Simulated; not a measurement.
Start of a relaxation of (Ti,Hf)Si2 alloy cell Hf7TiSi16 (ZrSi2 (C49) type start), prepared with a machine-learned potential:

```yaml
crystal:
  lattice:
    - [5.44486, 7.45893, -0.00609]
    - [5.44672, -7.45725, -3.61750]
    - [-1.80627, 7.45856, -7.22365]
  atoms:
    - { symbol: Hf, position: [0.93673, 0.23340, 0.50937] }
    - { symbol: Hf, position: [0.30987, 0.48147, 0.38125] }
    - { symbol: Hf, position: [0.43680, 0.23369, 0.00730] }
    - { symbol: Ti, position: [0.05956, 0.98433, 0.13409] }
    - { symbol: Hf, position: [0.18565, 0.73209, 0.75836] }
    - { symbol: Hf, position: [0.68595, 0.73303, 0.25832] }
    - { symbol: Hf, position: [0.81100, 0.48626, 0.88377] }
    - { symbol: Hf, position: [0.55870, 0.98577, 0.63278] }
    - { symbol: Hf, position: [0.56513, 0.76853, 0.99375] }
    - { symbol: Hf, position: [0.93827, 0.01660, 0.86563] }
    - { symbol: Hf, position: [0.06400, 0.76374, 0.49123] }
    - { symbol: Hf, position: [0.68935, 0.51791, 0.61664] }
    - { symbol: Ti, position: [0.81544, 0.26567, 0.24091] }
    - { symbol: Hf, position: [0.31630, 0.26423, 0.74222] }
    - { symbol: Hf, position: [0.43820, 0.01631, 0.36770] }
    - { symbol: Hf, position: [0.18905, 0.51697, 0.11668] }
    - { symbol: Si, position: [0.23679, 0.97324, 0.63902] }
    - { symbol: Si, position: [0.61872, 0.22662, 0.50615] }
    - { symbol: Si, position: [0.73847, 0.98185, 0.13899] }
    - { symbol: Si, position: [0.36225, 0.72519, 0.26283] }
    - { symbol: Si, position: [0.48744, 0.47645, 0.88738] }
    - { symbol: Si, position: [0.98433, 0.46885, 0.38380] }
    - { symbol: Si, position: [0.10639, 0.22578, 0.01518] }
    - { symbol: Si, position: [0.86315, 0.72494, 0.76478] }
    - { symbol: Si, position: [0.25628, 0.02338, 0.86885] }
    - { symbol: Si, position: [0.63821, 0.27676, 0.73598] }
    - { symbol: Si, position: [0.76861, 0.02422, 0.35982] }
    - { symbol: Si, position: [0.38756, 0.77355, 0.48762] }
    - { symbol: Si, position: [0.51276, 0.52481, 0.11217] }
    - { symbol: Si, position: [0.01185, 0.52506, 0.61022] }
    - { symbol: Si, position: [0.13653, 0.26815, 0.23601] }
    - { symbol: Si, position: [0.89067, 0.78115, 0.99120] }
    - { symbol: Si, position: [0.50013, 0.75291, 0.75098] }
    - { symbol: Si, position: [0.87367, 0.99729, 0.62293] }
    - { symbol: Si, position: [0.00028, 0.75395, 0.24880] }
    - { symbol: Si, position: [0.62626, 0.49530, 0.37161] }
    - { symbol: Si, position: [0.75082, 0.25207, 0.00398] }
    - { symbol: Si, position: [0.25107, 0.25119, 0.50120] }
    - { symbol: Si, position: [0.37012, 0.00067, 0.12520] }
    - { symbol: Si, position: [0.12476, 0.49811, 0.87406] }
    - { symbol: Si, position: [0.00133, 0.25271, 0.75207] }
    - { symbol: Si, position: [0.37487, 0.49709, 0.62402] }
    - { symbol: Si, position: [0.50488, 0.24933, 0.24980] }
    - { symbol: Si, position: [0.12418, 0.99793, 0.37102] }
    - { symbol: Si, position: [0.24874, 0.75470, 0.00339] }
    - { symbol: Si, position: [0.75024, 0.75189, 0.50093] }
    - { symbol: Si, position: [0.87472, 0.49605, 0.12620] }
    - { symbol: Si, position: [0.62393, 0.99881, 0.87380] }
```

Computed with PBE (plane waves to 420 eV, PAW). Spin–orbit coupling is left out; the runs are not spin-polarised. Its k-point mesh 4×4×4, Fermi–Dirac width 0.05 eV.

Held fixed: nothing of the cell; free forces relaxed under 0.03 eV/Å.

Q: What does it relax into, and how much energy is released?

A: The energy falls by 0.651 eV, and the end has space group P-1.

```yaml
crystal:
  lattice:
    - [5.50341, 7.23827, -0.00088]
    - [5.50221, -7.23693, -3.65173]
    - [-1.83118, 7.23680, -7.29890]
  atoms:
    - { symbol: Hf, position: [0.93526, 0.23430, 0.50889] }
    - { symbol: Hf, position: [0.31046, 0.48139, 0.38169] }
    - { symbol: Hf, position: [0.43552, 0.23449, 0.00871] }
    - { symbol: Ti, position: [0.06189, 0.98275, 0.13370] }
    - { symbol: Hf, position: [0.18576, 0.73312, 0.75757] }
    - { symbol: Hf, position: [0.68593, 0.73371, 0.25812] }
    - { symbol: Hf, position: [0.81115, 0.48483, 0.88431] }
    - { symbol: Hf, position: [0.56032, 0.98451, 0.63241] }
    - { symbol: Hf, position: [0.56454, 0.76861, 0.99331] }
    - { symbol: Hf, position: [0.93974, 0.01570, 0.86611] }
    - { symbol: Hf, position: [0.06385, 0.76517, 0.49069] }
    - { symbol: Hf, position: [0.68924, 0.51688, 0.61743] }
    - { symbol: Ti, position: [0.81311, 0.26725, 0.24130] }
    - { symbol: Hf, position: [0.31468, 0.26549, 0.74259] }
    - { symbol: Hf, position: [0.43948, 0.01551, 0.36629] }
    - { symbol: Hf, position: [0.18907, 0.51629, 0.11688] }
    - { symbol: Si, position: [0.23402, 0.97729, 0.63657] }
    - { symbol: Si, position: [0.61270, 0.22976, 0.50528] }
    - { symbol: Si, position: [0.73744, 0.98511, 0.13642] }
    - { symbol: Si, position: [0.35808, 0.72826, 0.26074] }
    - { symbol: Si, position: [0.48310, 0.47985, 0.88612] }
    - { symbol: Si, position: [0.97936, 0.47371, 0.38253] }
    - { symbol: Si, position: [0.10113, 0.22704, 0.01509] }
    - { symbol: Si, position: [0.85937, 0.72834, 0.76249] }
    - { symbol: Si, position: [0.26230, 0.02024, 0.86972] }
    - { symbol: Si, position: [0.64098, 0.27271, 0.73843] }
    - { symbol: Si, position: [0.77387, 0.02296, 0.35991] }
    - { symbol: Si, position: [0.39190, 0.77015, 0.48888] }
    - { symbol: Si, position: [0.51692, 0.52174, 0.11426] }
    - { symbol: Si, position: [0.01563, 0.52166, 0.61251] }
    - { symbol: Si, position: [0.13756, 0.26489, 0.23858] }
    - { symbol: Si, position: [0.89564, 0.77629, 0.99247] }
    - { symbol: Si, position: [0.49969, 0.75078, 0.75028] }
    - { symbol: Si, position: [0.87470, 0.99999, 0.62442] }
    - { symbol: Si, position: [0.00032, 0.75293, 0.24820] }
    - { symbol: Si, position: [0.62706, 0.49701, 0.37325] }
    - { symbol: Si, position: [0.75046, 0.25044, 0.00304] }
    - { symbol: Si, position: [0.25004, 0.24915, 0.49987] }
    - { symbol: Si, position: [0.37082, 0.00087, 0.12531] }
    - { symbol: Si, position: [0.12484, 0.49999, 0.87536] }
    - { symbol: Si, position: [0.00030, 0.25001, 0.75058] }
    - { symbol: Si, position: [0.37531, 0.49922, 0.62472] }
    - { symbol: Si, position: [0.50418, 0.24913, 0.24969] }
    - { symbol: Si, position: [0.12454, 0.99956, 0.37196] }
    - { symbol: Si, position: [0.24794, 0.75299, 0.00175] }
    - { symbol: Si, position: [0.75016, 0.75001, 0.49964] }
    - { symbol: Si, position: [0.87468, 0.49707, 0.12680] }
    - { symbol: Si, position: [0.62496, 0.00085, 0.87513] }
```
